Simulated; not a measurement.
# Lu: energy against strain

Lu (hcp, P6_3/mmc, 27.551 Å³/atom at rest, c along z) under a strain ε along c (axis z), the other axes held. PBEsol in a plane-wave DFT program (PAW, default set), 420 eV, 19×19×11 Γ-centred mesh, Fermi-Dirac smearing 0.10 eV; ions are relaxed within the symmetry of each cell.

Here s stands for strain and y for E less E0.

```csv
strain (%),E less E0 (meV/atom)
-3.00,?
-1.50,1.09
-1.00,0.28
-0.50,-0.08
0.00,0.00
0.50,0.51
1.00,1.43
1.50,2.74
```

Using a parabola, estimate the missing y at s = -3.00 from the other rows, showing the fit.

Least squares gives y = 0.002 + 0.5600·s + 0.8505·s². Residuals (row less fit): 0.014, -0.012, -0.015, -0.002, 0.015, 0.017, -0.016; standard error 0.018 (degrees of freedom: 4). Twice the quadratic coefficient over the volume, 2 × 0.8505 meV × 10⁴ × 0.1602 / 27.551 Å³, is the elastic constant C33 = 99 ± 0.9 GPa. At the withheld row, y = 0.002 + 0.5600 × (-3.0) + 0.8505 × (-3.0)² = 5.976 meV/atom. The calculation gives 6.37 meV/atom, 0.394 meV/atom above the prediction (6.1 % of the range of y in the table). The row lies outside the fitted rows, so this is an extrapolation. From the scatter of the fitted rows alone, a prediction at this place has a standard error of 0.071 meV/atom, so the miss is 5.5 times that.

One order more, fitted to all 13 runs of the series, follows each within 0.01, so the miss is the next term of a smooth law. In a metal these values are sensitive to mesh and smearing; energies are taken to zero smearing, stresses follow the free energy. Rows are the converged runs of the series near zero and its far end; series whose fitted rows scatter by over a few per cent of the range, as at a crossing or softening among them, aren't shown in this form. Most that stay on the fit to the last digits aren't either.
